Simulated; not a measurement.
The reference is BaCd2P2 (space group P-3m1, No. 164; a = 4.368 Å, c = 7.468 Å; a cell from a computed database, its experimental status unchecked).

Levels (PAW): PBEsol (420 eV, scalar-relativistic without spin-orbit coupling); HSE06 (420 eV, no SOC).

Its gap is 0.77 eV with PBEsol and 1.60 eV with HSE06.

Now apply this change: an isotropic linear strain of +1.65 %; the atoms relax in the strained cell.

With PBEsol the gap becomes 0.65 eV.

**Question.** If the HSE06 correction stayed the same, what would the HSE06 gap be, and what does the HSE06 run give?

**Answer.** A rigid correction of +0.83 eV gives 1.48 eV. The HSE06 run gives 1.46 eV, so the two effects roughly add.

Single points use the geometry relaxed with PBEsol. HSE06 gaps are upper bounds (no full band path). No phonon test of stability was made.
